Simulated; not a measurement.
The reference is TiN in the rock salt structure (space group Fm-3m, No. 225; a = 4.2040 Å).

Levels (PAW): PBEsol (420 eV, without spin-orbit coupling); r2SCAN (500 eV, scalar-relativistic without spin-orbit coupling).

The geometry is relaxed with PBEsol.

| Quantity | Value |
|---|---|
| PBEsol pressure | 0.0 GPa |

How does going to r2SCAN change the pressure?

The pressure goes from zero to 6.3 GPa.

Single points use the geometry relaxed with PBEsol. Their cutoffs differ, which shifts pressures a little. Whether these cells are dynamically stable was not tested. The base started in Pnma and relaxed to Fm-3m at this level. All final runs are without spin polarisation. An odd electron count without spin: TiN.
